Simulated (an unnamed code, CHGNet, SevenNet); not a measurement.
## TaS2 (P6₃/mmc, No. 194; undistorted form, which takes a superstructure on cooling): properties by level of theory

```csv
level (code),lattice constant a (Å),lattice parameter c (Å)
CHGNet 0.3.0,3.345,13.612
SevenNet-0,3.345,13.432
PBE (unnamed code),3.341,13.920
```

Caveats: all three levels give the same layered structure. PBE lacks dispersion forces, and both learned potentials were trained on PBE and PBE+U data, so the layers are held too weakly and c comes out far too long (measured: 12.097 Å). The unnamed code's density-functional and Hartree–Fock values are scalar-relativistic unless marked +SOC, with PAW data made under PBE.

Computed values are for the static lattice.

The unnamed code is a first-principles code.
